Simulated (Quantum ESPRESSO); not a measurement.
Quantum ESPRESSO run on GaSe (P6_3/mmc, 8 atoms in the cell): self-consistent single point.

Method of the run: PW91, GBRV 1.5 ultrasoft (PBE) pseudopotentials (plane waves; Quantum ESPRESSO).

```xyz
8
Lattice="3.7726 0.0000 0.0000 -1.8863 3.2671 0.0000 0.0000 0.0000 16.5256" Properties=species:S:1:pos:R:3 pbc="T T T"
Ga     0.0000     2.1781     2.9108
Ga     1.8863     1.0890    13.6148
Ga     1.8863     1.0890    11.1736
Ga     0.0000     2.1781     5.3520
Se     0.0000     2.1781    10.0167
Se     1.8863     1.0890     6.5089
Se     1.8863     1.0890     1.7539
Se     0.0000     2.1781    14.7717
```

Reference input (self-consistent single point, DFT, revPBE, plane waves, GBRV 1.5 ultrasoft (PBE) pseudopotentials): ecutwfc = 50 Ry; ecutrho = 250 Ry; occupations = fixed; input_dft = revpbe; potentials = {Ga: ga_pbe_v1.4.uspp.F.UPF, Se: se_pbe_v1.uspp.F.UPF}; K_POINTS = automatic 4 4 1 0 0 0; nbnd = 52; conv_thr = 1e-09 Ry; mixing_beta = 0.5. This run's input differs from it in these lines:

```diff
@@ -18,3 +18,3 @@
  nbnd = 52
- input_dft = 'revpbe'
+ input_dft = 'pw91'
 /
```

Log, with long lists cut:

```
     Self-consistent Calculation

     iteration #  1     ecut=    50.00 Ry     beta= 0.50

     total energy              =   -1830.22258592 Ry
     estimated scf accuracy    <      16.64635414 Ry

     iteration #  2     ecut=    50.00 Ry     beta= 0.50

     total energy              =   -1836.38967430 Ry
     estimated scf accuracy    <       5.85244290 Ry

     iteration #  3     ecut=    50.00 Ry     beta= 0.50

     total energy              =   -1837.40271752 Ry
     estimated scf accuracy    <       0.96892092 Ry

   [... 7 blocks of this kind left out ...]

     iteration # 11     ecut=    50.00 Ry     beta= 0.50

     total energy              =   -1837.51193437 Ry
     estimated scf accuracy    <       0.00000002 Ry

     iteration # 12     ecut=    50.00 Ry     beta= 0.50
     End of self-consistent calculation

     highest occupied, lowest unoccupied level (ev):     6.1084    7.1091

!    total energy              =   -1837.51193438 Ry
     estimated scf accuracy    <          5.1E-10 Ry

     convergence has been achieved in  12 iterations

     Forces acting on atoms (cartesian axes, Ry/au):

     atom    1 type  1   force =     0.00000000    0.00000000    0.00448372
     atom    2 type  1   force =     0.00000000    0.00000000   -0.00448372
     atom    3 type  1   force =     0.00000000   -0.00000000    0.00448372
     atom    4 type  1   force =    -0.00000000   -0.00000000   -0.00448372
     atom    5 type  2   force =    -0.00000000   -0.00000000   -0.00768333
     atom    6 type  2   force =    -0.00000000   -0.00000000    0.00768333
   [... lines left out ...]

     Total force =     0.017792     Total SCF correction =     0.000023

          total   stress  (Ry/bohr**3)                   (kbar)     P=       22.44
   0.00017086   0.00000000   0.00000000           25.13        0.00        0.00
   0.00000000   0.00017086   0.00000000            0.00       25.13        0.00
   0.00000000   0.00000000   0.00011591            0.00        0.00       17.05

   JOB DONE.
```

The run converged in 12 iterations. Against the reference run the pressure goes from 3.75 to 2.24 GPa, the largest force goes from 0.273 to 0.198 eV/Å and the gap on the mesh goes from 1.146 to 1.001 eV. The full log also holds: “c_bands:  1 eigenvalues not converged”.

The starting cell comes from a database of computed structures (which also holds hypothetical and non-ambient phases and stackings), without a prior relaxation at this level.

Cost on one core of a shared machine: roughly 50 s.
